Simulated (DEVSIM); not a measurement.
## abrupt In0.49Ga0.51P n-p junction

Device: abrupt In0.49Ga0.51P n-p junction, at 300 K.

| layer (left to right) | material | thickness (μm) | Nd (cm⁻³) | Na (cm⁻³) | τn (s) | τp (s) |
|---|---|---|---|---|---|---|
| 1 | In0.49Ga0.51P | 16.0 | 5.5e15 | - | 3.6e-9 | 3.6e-9 |
| 2 | In0.49Ga0.51P | 15.0 | - | 5.4e14 | 3.6e-9 | 3.6e-9 |

Left contact: ohmic. Right contact: ohmic. Voltage is applied to the left contact. Recombination: SRH at mid-gap. Mobility is constant in doping.

Constants are typed, rounded textbook-type inputs, not results; the design itself was drawn at random and stands for no fabricated device. Values at 300 K.

```tsv
parameter	In0.49Ga0.51P
gap (eV)	1.89
affinity (eV)	4
permittivity	11.8
Nc (cm⁻³)	9e17
Nv (cm⁻³)	1.3e19
μn (cm²/Vs)	1500
μp (cm²/Vs)	80
```

Model (solved in DEVSIM): 1D drift-diffusion, Boltzmann statistics, complete ionisation; no tunnelling, impact ionisation, image-force lowering or self-heating.

```json
{
 "potential_step_across_the_device_at_zero_bias": "1.497 V",
 "largest_field_in_the_device_at_zero_bias": "15000 V/cm",
 "Dark forward voltage at 1 A/cm²": "1.506 V"
}
```

Dark reverse current:

| V (V) | J (A/cm²) |
|---|---|
| 0.10 | 1.2e-13 |
| 0.25 | 2.5e-13 |
| 0.50 | 4.4e-13 |
| 0.75 | 6.1e-13 |
| 1.00 | 7.7e-13 |
| 1.50 | 1.0e-12 |
| 2.00 | 1.3e-12 |
| 2.50 | 1.5e-12 |
| 3.25 | 1.8e-12 |
| 4.00 | 2.1e-12 |
| 5.00 | 2.5e-12 |

Small-signal capacitance in reverse bias (quasi-static):

| V (V) | C (nF/cm²) |
|---|---|
| 0.1 | 5.16 |
| 0.25 | 4.93 |
| 0.5 | 4.60 |
| 0.75 | 4.33 |
| 1 | 4.10 |
| 1.5 | 3.74 |
| 2 | 3.46 |
| 2.5 | 3.23 |
| 3.25 | 2.96 |
| 4 | 2.75 |
| 5 | 2.53 |
